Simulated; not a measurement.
Take PbTiO3 (space group P4mm, No. 99; a = 3.8604 Å, c = 4.2601 Å) as the base.

Modification: cell and atoms relaxed at a pressure of 60 GPa.

Levels (PAW): PBEsol (420 eV, scalar-relativistic without spin-orbit coupling); HSE06 (420 eV, no spin-orbit coupling).

The geometry is relaxed with PBEsol.

| Property | Value |
|---|---|
| PBEsol lowest conduction level above the VBM at special points | Z 1.05 eV; Γ 1.08 eV; X 1.22 eV |

With HSE06 at the same geometry, the lowest conduction level above the VBM at special points goes from Z 1.05 eV; Γ 1.08 eV; X 1.22 eV to Z 2.16 eV; Γ 2.18 eV; X 2.31 eV.

Single points use the geometry relaxed with PBEsol. HSE06 gaps are upper bounds (no full band path). The levels and masses belong to the bands next to the band gap. Load acts through the strain it causes; cell and atoms are relaxed under it. Stability against distortions was not tested. Competing high-pressure phases were not computed. The final runs are not spin-polarised.
